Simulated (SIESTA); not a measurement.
# How far to go with the k-point mesh at a smearing width of 0.05 eV: Hf (P-3m1, 2 atoms in the cell)

```yaml
crystal:
  lattice:
    - [1.60298, -2.77643, 0.00000]
    - [1.60298, 2.77643, 0.00000]
    - [0.00000, 0.00000, 5.07525]
  atoms:
    - { symbol: Hf, position: [0.33333, 0.66667, 0.25985] }
    - { symbol: Hf, position: [0.66667, 0.33333, 0.75000] }
```

Method: SIESTA with GGA PBE, numerical atomic orbitals DZP, PseudoDojo PBE standard norm-conserving potentials (rewritten from UPF to PSML).

Base settings: XC.functional = GGA; XC.authors = PBE; potentials = PseudoDojo PBE standard; PAO.BasisSize = DZP; PAO.EnergyShift = 0.005 Ry; MeshCutoff = 400 Ry; kgrid.MonkhorstPack = 6 6 3; OccupationFunction = FD; ElectronicTemperature = 0.1 eV; MaxSCFIterations = 150.

In this ladder: ElectronicTemperature = 0.05 eV.

Only quantities that move along the ladder and can be compared are tabulated.

Core times come from one kind of shared machine, to one figure; runs under 30 s give none.

The starting cell has typed, rounded lattice constants, without a prior relaxation at this level. Its lattice was rescaled by up to half a per cent. One atom was moved a little off its site on purpose. Values carry the incompleteness of an atom-centred basis. Without a gap this mesh is coarse (it stands for a supercell whose shortest vector is 15 Å).

| kgrid.MonkhorstPack | free energy less the last step's (meV/atom) | pressure (GPa) | largest difference of a force vector from the last step's (eV/Å) | core time / last (rough) |
|---|---|---|---|---|
| 4 4 3 | 25.55 | -0.11 | 0.016 | – |
| 5 5 3 | -0.12 | -1.14 | 0.036 | 0.2 |
| 6 6 4 | 13.01 | -0.37 | 0.049 | – |
| 7 7 4 | 0.48 | -0.38 | 0.014 | 0.2 |
| 9 9 5 | -1.52 | -0.74 | 0.009 | 0.2 |
| 11 11 6 | 0.64 | -0.43 | 0.003 | 0.3 |
| 13 13 7 | 0.27 | -0.54 | 0.007 | 0.3 |
| 16 16 9 | 0.11 | -0.58 | 0.002 | 0.4 |
| 19 19 11 | 0.11 | -0.57 | 0.000 | 0.9 |
| 23 23 13 | 0.00 | -0.58 | 0.000 | 1 |

Coarsest kgrid.MonkhorstPack that holds the free energy within 2 meV/atom of the last step, with all finer ones: 7 7 4, at about 0.2 of the last step's time; the step before is off by 13 meV/atom.

Coarsest kgrid.MonkhorstPack that holds the forces within 0.005 eV/Å of the last step, with all finer ones: 16 16 9, at about 0.4 of the last step's time; the step before is off by 0.007 eV/Å.

Coarsest kgrid.MonkhorstPack that holds the pressure within 0.05 GPa of the last step, with all finer ones: 13 13 7, at about 0.3 of the last step's time; the step before is off by 0.14 GPa.
